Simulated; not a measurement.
Start of a relaxation of (BaO)6/(LiBr)6 rock salt (001) superlattice on BaO:

```xyz
24
Lattice="3.9412 0.0000 0.0000 0.0000 3.9412 0.0000 0.0000 0.0000 32.9356" Properties=species:S:1:pos:R:3 pbc="T T T"
Ba     0.0000     0.0000     0.0000
O      1.9706     1.9706     0.0000
Ba     1.9706     1.9706     2.7869
O      0.0000     0.0000     2.7869
Ba     0.0000     0.0000     5.5737
O      1.9706     1.9706     5.5737
Ba     1.9706     1.9706     8.3606
O      0.0000     0.0000     8.3606
Ba     0.0000     0.0000    11.1474
O      1.9706     1.9706    11.1474
Ba     1.9706     1.9706    13.9343
O      0.0000     0.0000    13.9343
Li     0.0000     0.0000    16.6789
Br     1.9706     1.9706    16.6789
Li     1.9706     1.9706    19.3813
Br     0.0000     0.0000    19.3813
Li     0.0000     0.0000    22.0837
Br     1.9706     1.9706    22.0837
Li     1.9706     1.9706    24.7861
Br     0.0000     0.0000    24.7861
Li     0.0000     0.0000    27.4886
Br     1.9706     1.9706    27.4886
Li     1.9706     1.9706    30.1910
Br     0.0000     0.0000    30.1910
```

Calculation: PBE (plane waves to 420 eV, PAW). Scalar-relativistic, without spin–orbit coupling. Its k-point mesh 6×6×1, Fermi–Dirac width 0.01 eV.

Held fixed: cell quantities a, b, angles; free forces relaxed under 0.02 eV/Å.

**Question.** What does it relax into, and how much energy is released?

**Answer.** The energy falls by 1.175 eV, and the end has space group P4/nmm, which the start had and the run cannot lower.

```xyz
24
Lattice="3.9412 0.0000 0.0000 0.0000 3.9412 0.0000 0.0000 0.0000 34.0583" Properties=species:S:1:pos:R:3 pbc="T T T"
Ba     0.0000     0.0000     0.2686
O      1.9706     1.9706     0.1701
Ba     1.9706     1.9706     3.0221
O      0.0000     0.0000     3.0581
Ba     0.0000     0.0000     5.8079
O      1.9706     1.9706     5.7861
Ba     1.9706     1.9706     8.6013
O      0.0000     0.0000     8.6232
Ba     0.0000     0.0000    11.3872
O      1.9706     1.9706    11.3512
Ba     1.9706     1.9706    14.1407
O      0.0000     0.0000    14.2391
Li     0.0000     0.0000    16.3642
Br     1.9706     1.9706    17.2011
Li     1.9706     1.9706    20.2667
Br     0.0000     0.0000    20.1029
Li     0.0000     0.0000    22.7940
Br     1.9706     1.9706    22.8846
Li     1.9706     1.9706    25.6735
Br     0.0000     0.0000    25.5829
Li     0.0000     0.0000    28.2008
Br     1.9706     1.9706    28.3646
Li     1.9706     1.9706    32.1033
Br     0.0000     0.0000    31.2665
```
